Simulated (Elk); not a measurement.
## Input and output of a self-consistent single point for Hg3Ge (P6_3/mmc, 8 atoms in the cell) (Elk)

Method of the run: LDA (PW92), all-electron FP-LAPW, Elk's shipped species files, APW+lo basis with extra local orbitals (Elk).

Input as run:

```
tasks
  0

rgkmax
  8.0

gmaxvr
  16.0

nxlo
  2

lorbcnd
  .true.

lmaxi
  3

stype
  0

swidth
  0.00367493

maxscl
  100

scale
  12.22739759

avec
    1.0000000000   -0.0000000055    0.0000000000
   -0.4999999952    0.8660254065    0.0000000000
    0.0000000000    0.0000000000    0.8109531433

atoms
  2
  'Ge.in'
  2
  0.6666666667  0.3333333333  0.2500000000    0.0 0.0 0.0
  0.3333333333  0.6666666667  0.7500000000    0.0 0.0 0.0
  'Hg.in'
  6
  0.3372790000  0.1686390000  0.7500000000    0.0 0.0 0.0
  0.6627190000  0.8313590000  0.2500000000    0.0 0.0 0.0
  0.1686390000  0.3372790000  0.2500000000    0.0 0.0 0.0
  0.8313590000  0.6627190000  0.7500000000    0.0 0.0 0.0
  0.8313590000  0.1686390000  0.7500000000    0.0 0.0 0.0
  0.1686390000  0.8313590000  0.2500000000    0.0 0.0 0.0

ngridk
  3 3 4
```

Output (repeated stretches shortened):

```
│ Elk code version 10.2.4 │

All units are atomic (Hartree, Bohr, etc.)

│ Ground-state run starting from atomic densities │

Lattice vectors :
   12.22739759     -0.6725068675E-07   0.000000000
  -6.113698736       10.58923697       0.000000000
   0.000000000       0.000000000       9.915846510

Unit cell volume      :    1283.892008
Brillouin zone volume :   0.1932017739

Muffin-tin inner radius fraction :   0.1000000000E-01

Nuclei treated as point charges

Species :    1 (Ge)
 parameters loaded from : Ge.in
 name : germanium
 nuclear charge    :   -32.00000000
 electronic charge :    32.00000000
 atomic mass :    132414.6195
 muffin-tin radius :    2.400000000
 number of radial points in muffin-tin :    497
 atomic positions (lattice), magnetic fields (Cartesian) :
   1 :   0.00000000  0.00000000  0.00000000    0.00000000  0.00000000  0.00000000
   2 :   0.66666667  0.33333333  0.50000000    0.00000000  0.00000000  0.00000000

Species :    2 (Hg)
 parameters loaded from : Hg.in
 name : mercury
 nuclear charge    :   -80.00000000
 electronic charge :    80.00000000
 atomic mass :    365653.2012
 muffin-tin radius :    2.800000000
 number of radial points in muffin-tin :    697
 atomic positions (lattice), magnetic fields (Cartesian) :
   1 :   0.67061233  0.83530567  0.50000000    0.00000000  0.00000000  0.00000000
   2 :   0.99605233  0.49802567  0.00000000    0.00000000  0.00000000  0.00000000
   3 :   0.50197233  0.00394567  0.00000000    0.00000000  0.00000000  0.00000000
   4 :   0.16469233  0.32938567  0.50000000    0.00000000  0.00000000  0.00000000
   5 :   0.16469233  0.83530567  0.50000000    0.00000000  0.00000000  0.00000000
   6 :   0.50197233  0.49802567  0.00000000    0.00000000  0.00000000  0.00000000

Total number of atoms per unit cell :    8

Spin treatment :
 spin-unpolarised

Number of Bravais lattice symmetries :   24
Number of crystal symmetries         :    8
   [... lines left out ...]
 potential will be trimmed for |G| > 2 gkmax
Constant for pseudocharge density :   11
Radial integration step length :    4

G-vector grid sizes :     63    63    54
Number of G-vectors :    88713

Maximum angular momentum used for
 APW functions                      :    8
 outer part of muffin-tin           :    6
 inner part of muffin-tin           :    3

Total nuclear charge    :   -544.0000000
Total core charge       :    408.0000000
Total valence charge    :    136.0000000
Total excess charge     :    0.000000000
Total electronic charge :    544.0000000

Effective Wigner radius, rₛ :   0.8259371399

Number of empty states         :   32
Total number of valence states :  100
Total number of core states    :  408

Conduction state local-orbitals added automatically
Total number of local-orbitals :  652

Exchange-correlation functional :      3     0     0
 Perdew-Wang/Ceperley-Alder, Phys. Rev. B 45, 13244 (1992)
 gradient requirement :    0
 local density approximation (LDA)

Smearing type :    0
 Gaussian
Smearing width :   0.3674930000E-02
Effective electronic temperature (K) :    1160.451112

Mixing type :    3
 Broyden mixing, J. Phys. A: Math. Gen. 17, L317 (1984)

Kohn-Sham potential initialised from atomic data
│ Self-consistent loop started │
│ Loop number : 1 │
 total energy                :     -122103.333922
│ Loop number : 2 │
 total energy                :     -122104.603140
RMS change in Kohn-Sham potential (target) :   0.8118180430E-01 (  0.1000000000E-05)
Absolute change in total energy (target)   :    1.269217749     (  0.1000000000E-03)
│ Loop number : 3 │
 total energy                :     -122106.700100
RMS change in Kohn-Sham potential (target) :   0.7491816689E-01 (  0.1000000000E-05)
Absolute change in total energy (target)   :    2.414264428     (  0.1000000000E-03)
│ Loop number : 4 │
 total energy                :     -122106.036880
RMS change in Kohn-Sham potential (target) :   0.7254936086E-01 (  0.1000000000E-05)
Absolute change in total energy (target)   :   0.5965435211E-01 (  0.1000000000E-03)
│ Loop number : 5 │
 total energy                :     -122103.709726
RMS change in Kohn-Sham potential (target) :   0.3736611166E-01 (  0.1000000000E-05)
Absolute change in total energy (target)   :    2.342067221     (  0.1000000000E-03)
   [... lines left out ...]
Absolute change in total energy (target)   :   0.1404424080E-01 (  0.1000000000E-03)
│ Loop number : 13 │
 total energy                :     -122098.647132
RMS change in Kohn-Sham potential (target) :   0.4401232366E-06 (  0.1000000000E-05)
Absolute change in total energy (target)   :   0.4386752946E-02 (  0.1000000000E-03)
│ Loop number : 14 │
 total energy                :     -122098.647093
RMS change in Kohn-Sham potential (target) :   0.1802295991E-06 (  0.1000000000E-05)
Absolute change in total energy (target)   :   0.1135168088E-02 (  0.1000000000E-03)
│ Loop number : 15 │
 total energy                :     -122098.647102
RMS change in Kohn-Sham potential (target) :   0.9025543305E-07 (  0.1000000000E-05)
Absolute change in total energy (target)   :   0.2752686705E-03 (  0.1000000000E-03)
│ Loop number : 16 │
 total energy                :     -122098.647116
RMS change in Kohn-Sham potential (target) :   0.2930102626E-07 (  0.1000000000E-05)
Absolute change in total energy (target)   :   0.5452011828E-04 (  0.1000000000E-03)
Convergence targets achieved

│ Loop number : 17 │

Energies :
 Fermi                       :     0.196927150706
 sum of eigenvalues          :     -75081.7737839
 electron kinetic            :      140303.074485
 core electron kinetic       :      138743.601746
 Coulomb                     :     -260071.123503
 Coulomb potential           :     -212291.132857
 nuclear-nuclear             :     -8312.97984965
 electron-nuclear            :     -291225.154448
 Hartree                     :      39467.0107954
 Madelung                    :     -153925.557074
 xc potential                :     -3093.71541154
 exchange                    :     -2274.49532830
 correlation                 :     -56.1027840862
 total energy                :     -122098.647130

Density of states at Fermi energy :    101.7358485
 (states/Hartree/unit cell)

Estimated indirect band gap :   0.8939488476E-03
 from k-point      8 to k-point      1
Estimated direct band gap   :   0.1998803845E-01
 at k-point     11

Charges :
 core                        :    408.0000000
 valence                     :    136.0000000
 interstitial                :    10.27020877
 muffin-tins (core leakage)
  species :    1 (Ge)
   atom    1                 :    30.20567697     (  0.3347057753E-03)
   atom    2                 :    30.20567697     (  0.3347057753E-03)
  species :    2 (Hg)
   atom    1                 :    78.88921617     (  0.7059532639E-04)
   atom    2                 :    78.88871784     (  0.7059279348E-04)
   atom    3                 :    78.88921617     (  0.7059532639E-04)
   atom    4                 :    78.88871784     (  0.7059279348E-04)
   atom    5                 :    78.88128463     (  0.7059279348E-04)
   atom    6                 :    78.88128463     (  0.7059532639E-04)
 total in muffin-tins        :    533.7297912
 total calculated charge     :    543.9960615
 total charge                :    544.0000000
 error                       :   0.3938492848E-02

│ Self-consistent loop stopped │
```

The run converged in 17 iterations. The count includes the last loop, which Elk runs after its targets are met.

The starting cell comes from a database of computed structures (which also holds hypothetical and non-ambient phases and stackings), without a prior relaxation at this level. Spin-orbit coupling is off. The six Hg atoms are equivalent in P6_3/mmc, but the program found only 8 of the 24 symmetry operations for these coordinates, so the small differences between the Hg sphere charges are numerical, not chemical. Values depend on the basis (sphere radii, cutoffs, local orbitals), which need not be converged. The log's line on a gap gives a spacing of levels on this mesh, which the program prints for metals too.

Cost on one core of a shared machine: roughly 2 min.
